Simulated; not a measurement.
Start of a relaxation of TiS2 on TiSe2 (TiSe2 octahedral (1T); TiS2 octahedral (1T); layers strained to one cell):

```
CELL_PARAMETERS angstrom
      3.48297     0.00000     0.00000
     -1.74149     3.01634     0.00000
      0.00000     0.00000    27.06000
ATOMIC_POSITIONS crystal
  Se 0.66667 0.33333 0.33259
  Ti 0.00000 0.00000 0.38987
  Se 0.33333 0.66667 0.44715
  S  0.66667 0.33333 0.56171
  Ti 0.33333 0.66667 0.61456
  S  0.00000 0.00000 0.66741
```

The numbers are results of PBE (plane waves to 420 eV, PAW), not measurements. Scalar-relativistic, without spin–orbit coupling; the runs are not spin-polarised. Its k-point mesh 15×15×1, Fermi–Dirac width 0.05 eV. A dipole correction is on.

Without a dispersion term the force test is met over a range of spacings. Held fixed: the whole cell; free forces relaxed under 0.012 eV/Å.

Question: What does it relax into, and how much energy is released?

Answer: The energy falls by 0.046 eV, and the end has space group P3m1, which the start had and the run cannot lower; the largest move of an atom within the cell is 0.393 Å (S4).

```
CELL_PARAMETERS angstrom
      3.48297     0.00000     0.00000
     -1.74149     3.01634     0.00000
      0.00000     0.00000    27.06000
ATOMIC_POSITIONS crystal
  Se 0.66667 0.33333 0.31853
  Ti 0.00000 0.00000 0.37679
  Se 0.33333 0.66667 0.43483
  S  0.66667 0.33333 0.57625
  Ti 0.33333 0.66667 0.62781
  S  0.00000 0.00000 0.67909
```
